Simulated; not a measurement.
PBE against r2SCAN: TaN

Base system: TaN (space group P-6m2, No. 187; a = 2.9501 Å, c = 2.8977 Å).

(Cell as relaxed with PBE.)

Levels (PAW, earlier PAW set): PBE (420 eV, no SOC); r2SCAN (500 eV, scalar-relativistic without spin-orbit coupling).

Each level relaxes its own structure.

```tsv
quantity	PBE	r2SCAN
volume per atom	10.92 Å³	?
lattice parameter a	2.950 Å	?
lattice parameter c	2.898 Å	?
band gap	zero	?
```

Question: Predict the r2SCAN column.

Answer: 
- volume per atom, r2SCAN: 10.77 Å³
- lattice parameter a, r2SCAN: 2.936 Å
- lattice parameter c, r2SCAN: 2.885 Å
- band gap, r2SCAN: zero

PBE's volume per atom lies 0.15 Å³ above r2SCAN's (1.4 %); PBE's lattice parameter a lies 0.014 Å above r2SCAN's (0.5 %); PBE's lattice parameter c lies 0.013 Å above r2SCAN's (0.4 %); the two agree on the band gap. Neither level is exact; r2SCAN is the comparison here, not a measurement.

Spin-orbit coupling, missing from the scalar runs, can matter with Ta. Whether these cells are dynamically stable was not tested. The final runs are not spin-polarised. This is not the structure that TaN has at room temperature and ambient pressure. A zero or small gap of TaN can be the functional's error rather than a property of the material.
